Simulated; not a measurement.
Start from WC (space group P-6m2, No. 187; a = 2.922 Å, c = 2.846 Å; relaxed with 0.1 eV smearing). Axes: x lies along a and z along c of the hexagonal cell.

Method: PBE, PAW, cutoff 420 eV, without spin-orbit coupling.

It is then changed as follows: the cell is stretched by 0.50 % along x with no lateral relaxation; the atoms relax in the strained cell.

Question: Estimate the effect on the stress and energy relative to the base.

Answer: The stress (xx, yy, zz, yz, xz, xy; compression positive) comes out as (-3.4, -1.1, -0.8, 0.0, 0.0, 0.0) GPa; the energy increases by 0.6 meV/atom.

Stability against distortions was not tested. The final runs are not spin-polarised.
